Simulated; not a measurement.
Migration barriers: interstitial H in monoclinic ZrO2 strained by +1.5 % along x and y, z held, charge state +1

System: interstitial H in monoclinic ZrO2 strained by +1.5 % along x and y, z held (charge state +1). Computed with PBE, PAW (plane waves to 420 eV).

Settings: 96 host sites, the strained lattice (strain from the relaxed PBE one, atoms relaxed), the Γ point alone, smearing 0.01 eV, spin-restricted, no image-charge correction. Energies are static. The charge state is imposed; whether it is stable for some Fermi level was not computed. Sites that were not tried may lie lower.

Barriers: single points on a 2×2×2 k-point mesh shifted by half a step at the bands' geometries.

| Route | Start site over the lowest site run (eV) | Hop (Å) | Forward barrier (eV) | Backward barrier (eV) | Neighbours at the start | Neighbours at the saddle | Saddle order | Forward, on the band's own sampling (eV) |
|---|---|---|---|---|---|---|---|---|
| a concerted move, in which H travels most | 0.00 | 1.42 | 0.71 | 0.32 | O at 0.98, O at 2.17 Å | O at 1.24, O at 1.26; Zr at 2.11 Å | not checked | 0.70 |

Paths come from nudged elastic bands with a climbing image.   A further band (a concerted move, in which H travels most, 2.28 Å) gave 0.71 eV forward on its own sampling, 0.71 eV above the lowest site run, but a shoulder points to a second hump between its images, so it is not taken as a result.
